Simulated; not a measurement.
We consider spinel CdAl2O4, described by PBE (PAW).

Settings: plane-wave cutoff 520 eV, 8×8×8 k mesh, Fermi–Dirac smearing 0.01 eV, scalar-relativistic PAW data made under PBE.

Pressure at four volumes; x = ln(V/10.832 Å³). One pressure is withheld.

```json
[
 {"V (Å³/atom)": "10.399", "x": "-0.0408", "P (GPa)": "?"},
 {"V (Å³/atom)": "10.616", "x": "-0.0201", "P (GPa)": "3.65"},
 {"V (Å³/atom)": "10.832", "x": "0.0000", "P (GPa)": "0.00"},
 {"V (Å³/atom)": "11.266", "x": "0.0393", "P (GPa)": "-6.25"}
]
```

### Question
Pass a parabola P(x) through the three rows shown, estimate the bulk modulus and its pressure derivative near zero pressure, and predict the withheld pressure.

### Answer
Slopes between the rows: (0.00 − (3.65))/(0.0000 − (-0.0201)) = -181.59 and (-6.25 − (0.00))/(0.0393 − (0.0000)) = -159.03 GPa. Their difference over the span 0.0594 is c = 22.56/0.0594 = 379.8 GPa, so P(x) = 3.65 + (-181.59)(x − (-0.0201)) + 379.8 (x − (-0.0201))(x − (0.0000)). At the middle row B = −dP/dx = −[-181.59 + 379.8 × 0.0201] = 174.0 GPa, and B′ = dB/dP = 2c/B = 4.4. At x = -0.0408 the parabola gives 7.73 GPa; the run gives 7.71 GPa. The Birch–Murnaghan fit to the energies at all volumes has B0 = 173 GPa and B′ = 4.3.
